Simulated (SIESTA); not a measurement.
```
CELL_PARAMETERS angstrom
      2.70044     0.00000     0.00000
      1.35022     2.33865     0.00000
      0.00000     0.00000    20.61468
ATOMIC_POSITIONS crystal
  Rh 0.33333 0.33333 0.33956
  Rh 0.66667 0.66667 0.44652
  Rh 0.00000 0.00000 0.55348
  Rh 0.33333 0.33333 0.66044
```

Method: GGA PBE, numerical atomic orbitals TZP, PseudoDojo PBE standard norm-conserving potentials (rewritten from UPF to PSML) run with SIESTA.

The set-up and first iterations of a SIESTA log for a (111) slab of Rh (cut from a parent of space group no. 225; 4 atoms in the cell):

```
reinit: Reading from file input.fdf

reinit: System Name: Rh
reinit: System Label: siesta

coor:   Atomic-coordinates input format  =     Cartesian coordinates
coor:                                            (in Bohr units)

siesta: Atomic coordinates (Bohr) and species
siesta:      2.55154   1.47313  13.22809  1        1
siesta:      5.10310   2.94627  17.39472  1        2
siesta:      0.00000   0.00000  21.56138  1        3
siesta:      2.55154   1.47313  25.72801  1        4

siesta: System type = slab

initatomlists: Number of atoms, orbitals, and projectors:      4   100    72

siesta: ******************** Simulation parameters ****************************
redata: Spin configuration                          = none
redata: Time-Reversal Symmetry                      = T
redata: Number of Atomic Species                    =        1
redata: Mesh Cutoff                                 =   300.0000 Ry
   [... lines left out ...]
diag: Use parallel 2D distribution                  =   F
diag: Parallel block-size                           = 64
diag: Parallel distribution                         =     1 x     1
diag: Used triangular part                          = Lower
diag: Absolute tolerance                            =  0.100E-15
diag: Orthogonalization factor                      =  0.100E-05
diag: Memory factor                                 =  1.0000

superc: Internal auxiliary supercell:     9 x     9 x     1  =      81
superc: Number of atoms, orbitals, and projectors:    324   8100   5832

                        Single-point calculation

superc: Internal auxiliary supercell:     9 x     9 x     1  =      81
superc: Number of atoms, orbitals, and projectors:    324   8100   5832

outcell: Unit cell vectors (Ang):
        2.700441    0.000000    0.000000
        1.350220    2.338650    0.000000
        0.000000    0.000000   20.614680

outcell: Cell vector modules (Ang)   :    2.700441    2.700440   20.614680
outcell: Cell angles (23,13,12) (deg):     90.0000     90.0000     60.0000
outcell: Cell volume (Ang**3)        :    130.1897
new_DM -- step:     1
Initializing Density Matrix...

Attempting to read DM from file... Failed...
DM filled with atomic data:

InitMesh: MESH = 30 x 30 x 216 = 194400
InitMesh: Mesh cutoff (required, used) =   300.000   303.428 Ry

stepf: Fermi-Dirac step function
        iscf     Eharris(eV)        E_KS(eV)     FreeEng(eV)     dDmax    Ef(eV) dHmax(eV)
   scf:    1   -12704.038460   -12749.950758   -12750.171594  1.978438 -2.489617 23.787618
   scf:    2   -12289.747018   -12615.225606   -12615.457099  0.639603 -5.394926 81.815153
   scf:    3   -12430.745381   -12707.294779   -12707.461165  0.768860 -4.267047 51.059497
   scf:    4   -12718.302276   -12757.268321   -12757.504722  0.406661 -4.794675 14.074531
   scf:    5   -12733.315302   -12755.997052   -12756.228697  0.322129 -4.667992 16.445559
```

Problem. The run may take up to 150 iterations with Broyden mixing (weight 0.25), and the density matrix must settle to 1.0E-05. Will this run converge, and how will it end?

Solution. The run ended unconverged after 150 iterations. The total energy had settled, but the changes in the density matrix (dDmax) stayed above the tolerance of 1.0E-05. It gives no final result for the task that was set. The log goes on:

```
   [... 141 lines left out ...]
   scf:  147   -12762.187991   -12762.187998   -12762.439703  0.000065 -4.654041  0.013593
   scf:  148   -12762.187996   -12762.188000   -12762.439706  0.000101 -4.654054  0.004135
   scf:  149   -12762.187998   -12762.187999   -12762.439705  0.000087 -4.654060  0.004613
   scf:  150   -12762.187998   -12762.188000   -12762.439705  0.000128 -4.654034  0.006635
SCF_NOT_CONV: SCF did not converge in maximum number of steps (required).
SCF_NOT_CONV: SCF did not converge in maximum number of steps (required).
Geom step, scf iteration, dDmax, dHmax:    0   150      0.000128     0.000488
Geom step, scf iteration, dDmax, dHmax:    0   150      0.000128     0.000488

ABNORMAL_TERMINATION
ABNORMAL_TERMINATION
Stopping Program from Node:    0
Stopping Program from Node:    0
```

The starting cell has typed, rounded lattice constants, without a prior relaxation at this level. The slab is cut from that crystal, and its faces are unrelaxed. Its lattice was rescaled by up to half a per cent. Values carry the incompleteness of an atom-centred basis.

The run was DFT, GGA PBE, numerical atomic orbitals TZP, PseudoDojo PBE standard norm-conserving potentials (rewritten from UPF to PSML). Main settings of its input:

| key | value |
|---|---|
| XC.functional | GGA |
| XC.authors | PBE |
| potentials | PseudoDojo PBE standard |
| PAO.BasisSize | TZP |
| PAO.EnergyShift | 0.005 Ry |
| MeshCutoff | 300 Ry |
| kgrid.MonkhorstPack | 6 6 1 |
| OccupationFunction | FD |
| ElectronicTemperature | 0.1 eV |
| MaxSCFIterations | 150 |
| SCF.DM.Tolerance | 1.0E-05 |
| SCF.Mixer.Method | Broyden |
| SCF.Mixer.Weight | 0.25 |
